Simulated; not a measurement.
Step 5 of the relaxation of H interstitial started at a bond centre in wurtzite GaN, charge +1: positions (Å) and forces (eV/Å). Method: PBE, PAW (plane waves to 420 eV). 2×2×2 shifted k-points, no spin polarisation. The relaxation began from host sites, with small random moves. Other starts of this defect can end lower.

```
97
Lattice="9.6554 0.0000 0.0000 0.0000 11.1491 0.0000 0.0000 0.0000 10.4862" Properties=species:S:1:pos:R:3:forces:R:3 pbc="T T T"
Ga    -0.0027     1.8560     4.5900    0.0014    0.0045   -0.1310
Ga    -0.0010     3.8001     2.5416   -0.0012   -0.0716   -0.0750
Ga     1.6761     0.8862     2.5401   -0.0574    0.0364   -0.0755
Ga     1.6160     4.6487     5.2460    0.0368    0.0378   -0.0020
N     -0.0012     1.8587     2.0397    0.0007    0.0026    0.0538
N     -0.0013     3.7546     4.5494    0.0013   -0.0300    0.0345
N      1.6425     0.9081     4.5477   -0.0304    0.0160    0.0407
N      1.6314     4.6644     1.9634    0.0070    0.0190    0.0440
Ga    -0.0007     1.8592    10.4909   -0.0007   -0.0045    0.1030
Ga    -0.0007     3.8031     7.9420   -0.0002   -0.1540    0.0711
Ga     1.6783     0.8869     7.9390   -0.1317    0.0808    0.0791
Ga     1.6311     4.6646    10.4837   -0.0553   -0.0284    0.0107
N      0.0010     1.8623     7.5564   -0.0037   -0.0100   -0.3077
N     -0.0008     3.7312     9.8962    0.0003    0.1177    0.0594
N      1.6184     0.9214     9.8941    0.0991   -0.0566    0.0557
N      1.6039     4.6471     7.2202    0.0046   -0.0005   -0.0201
Ga    -0.0010     7.4299     5.2419   -0.0007   -0.0069   -0.0081
Ga    -0.0011     9.2801     2.6229    0.0002    0.0115   -0.0222
Ga     1.6154     6.5189     2.6235    0.0043   -0.0092   -0.0146
Ga     1.6063    10.2100     5.2456    0.0144   -0.0515   -0.0060
N     -0.0009     7.4289     1.9731    0.0006    0.0012    0.0006
N     -0.0011     9.2926     4.5960    0.0011    0.0198    0.0276
N      1.6081     6.5020     4.5967   -0.0053   -0.0062    0.0101
N      1.6124    10.1895     1.9624    0.0112   -0.0165    0.0446
Ga    -0.0008     7.4271    10.4825   -0.0002    0.0068    0.0077
Ga    -0.0005     9.2882     7.8620   -0.0021    0.0087    0.0225
Ga     1.6128     6.5165     7.8590    0.0001    0.0116    0.0125
Ga     1.6121    10.1900    10.4825    0.0055    0.0635    0.0130
N     -0.0007     7.4361     7.2129    0.0003   -0.0010    0.0010
N     -0.0007     9.2852     9.8328   -0.0001   -0.0110   -0.0173
N      1.6112     6.5105     9.8321    0.0050    0.0021   -0.0155
N      1.6108    10.2239     7.2197   -0.0029   -0.0033   -0.0200
Ga     3.2209     1.8655     5.2458    0.0458    0.0122   -0.0019
Ga     3.2242     3.7230     2.6243   -0.0054   -0.0089   -0.0244
Ga     4.8267     0.9246     2.6278    0.0001    0.0237   -0.0237
Ga     4.8266     4.6499     5.2412    0.0019    0.0130   -0.0020
N      3.2393     1.8704     1.9628    0.0141   -0.0019    0.0451
N      3.2153     3.7152     4.5971   -0.0185   -0.0101    0.0269
N      4.8263     0.9316     4.6008   -0.0013   -0.0029    0.0139
N      4.8267     4.6452     1.9726   -0.0010    0.0034    0.0009
Ga     3.2389     1.8702    10.4823   -0.0461   -0.0415    0.0125
Ga     3.2199     3.7206     7.8622   -0.0058   -0.0057    0.0219
Ga     4.8273     0.9253     7.8552    0.0014   -0.0128    0.0222
Ga     4.8268     4.6522    10.4828    0.0011   -0.0136    0.0055
N      3.2120     1.8568     7.2189    0.0039    0.0056   -0.0226
N      3.2209     3.7192     9.8329    0.0068    0.0065   -0.0155
N      4.8271     0.9269     9.8276   -0.0008    0.0043   -0.0242
N      4.8269     4.6431     7.2122   -0.0012   -0.0047   -0.0030
Ga     3.2198     7.4315     5.2398    0.0057   -0.0016   -0.0071
Ga     3.2289     9.2790     2.6229   -0.0128    0.0028   -0.0156
Ga     4.8268     6.5016     2.6186   -0.0001   -0.0036   -0.0080
Ga     4.8267    10.2177     5.2421    0.0004   -0.0038   -0.0109
N      3.2229     7.4321     1.9707    0.0031   -0.0004   -0.0019
N      3.2161     9.2921     4.5959   -0.0038    0.0065    0.0120
N      4.8267     6.5026     4.5916   -0.0004   -0.0013    0.0084
N      4.8267    10.2235     1.9730   -0.0001   -0.0055    0.0007
Ga     3.2226     7.4330    10.4817   -0.0025    0.0049    0.0058
Ga     3.2256     9.2813     7.8586    0.0129   -0.0041    0.0154
Ga     4.8270     6.5016     7.8615    0.0002   -0.0014    0.0068
Ga     4.8270    10.2193    10.4816    0.0000    0.0105    0.0073
N      3.2212     7.4307     7.2111   -0.0026    0.0006    0.0012
N      3.2231     9.2880     9.8316    0.0026   -0.0069   -0.0181
N      4.8269     6.5031     9.8347    0.0000   -0.0018   -0.0081
N      4.8270    10.2200     7.2127   -0.0004    0.0047    0.0044
Ga     6.4317     1.8654     5.2453   -0.0455    0.0140   -0.0017
Ga     6.4293     3.7229     2.6238    0.0071   -0.0085   -0.0230
Ga     7.9769     0.8860     2.5391    0.0569    0.0354   -0.0744
Ga     8.0373     4.6488     5.2460   -0.0378    0.0378   -0.0011
N      6.4140     1.8705     1.9619   -0.0144   -0.0033    0.0448
N      6.4381     3.7151     4.5967    0.0157   -0.0083    0.0268
N      8.0087     0.9070     4.5464    0.0365    0.0202    0.0441
N      8.0220     4.6644     1.9632   -0.0060    0.0187    0.0443
Ga     6.4156     1.8701    10.4813    0.0472   -0.0413    0.0119
Ga     6.4338     3.7207     7.8620    0.0078   -0.0068    0.0212
Ga     7.9780     0.8881     7.9357    0.1287    0.0788    0.0843
Ga     8.0227     4.6645    10.4835    0.0546   -0.0285    0.0113
N      6.4424     1.8571     7.2182   -0.0043    0.0046   -0.0206
N      6.4328     3.7193     9.8326   -0.0073    0.0070   -0.0147
N      8.0364     0.9219     9.8918   -0.1006   -0.0582    0.0589
N      8.0499     4.6471     7.2201   -0.0032   -0.0002   -0.0199
Ga     6.4335     7.4313     5.2398   -0.0049   -0.0009   -0.0070
Ga     6.4246     9.2790     2.6225    0.0131    0.0028   -0.0148
Ga     8.0381     6.5190     2.6234   -0.0044   -0.0112   -0.0143
Ga     8.0468    10.2093     5.2452   -0.0143   -0.0499   -0.0058
N      6.4307     7.4321     1.9705   -0.0039   -0.0002   -0.0026
N      6.4370     9.2918     4.5957    0.0029    0.0071    0.0108
N      8.0453     6.5019     4.5965    0.0062   -0.0043    0.0111
N      8.0411    10.1895     1.9616   -0.0113   -0.0173    0.0442
Ga     6.4312     7.4330    10.4816    0.0031    0.0051    0.0059
Ga     6.4285     9.2817     7.8584   -0.0111   -0.0041    0.0149
Ga     8.0410     6.5167     7.8590   -0.0003    0.0095    0.0122
Ga     8.0419    10.1904    10.4815   -0.0050    0.0656    0.0124
N      6.4327     7.4310     7.2111    0.0016   -0.0007    0.0009
N      6.4307     9.2880     9.8313   -0.0025   -0.0061   -0.0174
N      8.0427     6.5105     9.8320   -0.0052    0.0034   -0.0151
N      8.0436    10.2240     7.2191    0.0030   -0.0047   -0.0187
H      0.0077     1.8735     6.5394   -0.0011   -0.0005   -0.2090
```

The cell's energy here lies 0.025 eV above the relaxed end, reached after 8 steps.
